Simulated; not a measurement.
Adsorption energy and surface dipole of N on the 1x1 (111) surface of rock-salt TiN (cut with top plane Ti), one in a 1x1 cell, started at the site 'hollow Ti-Ti-Ti over Ti at depth 2.3 Å', worked from the runs' numbers; total energies count from the potentials' own zero.

Host crystal: rock-salt TiN, a metal or without a clear band gap (PBE).

These are PBE (plane waves to 420 eV, PAW) values and carry that method's errors.

Model: 8-atom slab, 7.2 Å thick at the start under the adsorbate (thin: gaps and levels are the slab's own), 10x10x1 mesh, Fermi-Dirac 0.1 eV, dipole correction, 3 atoms held, the rest relaxed; start symmetry kept, larger cells not searched; no spin, no spin-orbit, no U, no dispersion correction. At the end it is bonded to 3 Ti. In PBE it is, or lies within 0.03 eV of, the lowest of the starts that converged.

| quantity | value |
|---|---|
| slab with the adsorbate | -11545.150 eV |
| clean slab, same cell and mesh | -11159.373 eV |
| reference, ½ N2(g) | -384.013 eV |
| area of the cell | 7.81 Å² |
| change of the step from the bottom to the top vacuum level | 1.996 eV |

**Question.** What is the adsorption energy against this reference?

**Answer.** E(slab + adsorbate) − E(slab) − E(reference) = -1.76 eV, so in this state the adsorbate is more stable than in the reference, at a coverage of 12.80 a nm².

**Question.** What dipole does adsorption add to the slab along the outward normal (Helmholtz relation, ε₀ = 0.005526 e/(V·Å))?

**Answer.** p = −ε₀·A·ΔV = -0.086 e·Å = -0.41 D; its negative end points to the vacuum, which raises the vacuum level.
